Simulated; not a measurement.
The reference is MoS$_{2}$ (space group P6_3/mmc, No. 194; layered, stacked along the Cartesian z axis).

```
CELL_PARAMETERS angstrom
      3.14934     0.00000     0.00000
     -1.57467     2.72741     0.00000
      0.00000     0.00000    12.08946
ATOMIC_POSITIONS crystal
  Mo 0.66667 0.33333 0.75000
  Mo 0.33333 0.66667 0.25000
  S  0.66667 0.33333 0.37952
  S  0.33333 0.66667 0.87952
  S  0.33333 0.66667 0.62048
  S  0.66667 0.33333 0.12048
```

Cartesian axes are those of the cell as printed.

The values are results of plane-wave PAW DFT at the PBE-D3(BJ) level (unnamed code 420 eV), without spin-orbit coupling, not measurements.

Base values:

| Property | Result |
|---|---|
| Hole mass | 1.0 mₑ along c, 0.61 mₑ across (at Γ) |
| Pressure | 0.00 GPa |
| Band gap | 0.77 eV |

It is then changed as follows: a pure shear with ε_xz = ε_zx = 0.0200; the atoms relax in the strained cell.

Question: Estimate the effect on the hole mass, largest internal atomic displacement, energy relative to the base, pressure and band gap.

Answer: The hole mass becomes 1.0 mₑ along z, 0.61 mₑ across (at Γ) (base: 1.0 mₑ along c, 0.61 mₑ across (at Γ)); the largest internal atomic displacement is 0.063 Å; the energy goes up by 1.7 meV/atom; the pressure (mean of the normal stresses, compression positive) goes from zero to 0.11 GPa; the band gap is nearly the same (0.77 eV against 0.78 eV).

Effective masses come from finite differences of ±0.01 Å⁻¹. No phonon test of stability was made.
